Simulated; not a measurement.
Antifluorite Li2Te, treated with B3LYP (VWN-RPA form) (plane waves, PAW).

Numerical settings: plane-wave cutoff 460 eV, 8×8×8 k mesh, Fermi–Dirac smearing 0.01 eV, scalar-relativistic PAW data made under PBE.

Cell (relaxed at this level):

```
CELL_PARAMETERS angstrom
      0.00000     3.27756     3.27756
      3.27756     0.00000     3.27756
      3.27756     3.27756     0.00000
ATOMIC_POSITIONS crystal
  Li 0.25000 0.25000 0.25000
  Li 0.75000 0.75000 0.75000
  Te 0.00000 0.00000 0.00000
```

Predict the bulk modulus B0, band gap, smallest direct gap on the k points sampled and pressure derivative B′ of the bulk modulus.


* **bulk modulus B0**: 25.5 GPa
* **band gap**: 3.85 eV (on the SCF k mesh)
* **smallest direct gap on the k points sampled**: 4.47 eV
* **pressure derivative B′ of the bulk modulus**: 3.9

Spin–orbit coupling is not included; with these elements it can move the gap by several tenths of an eV or more.

Static lattice: no zero-point or thermal effects.
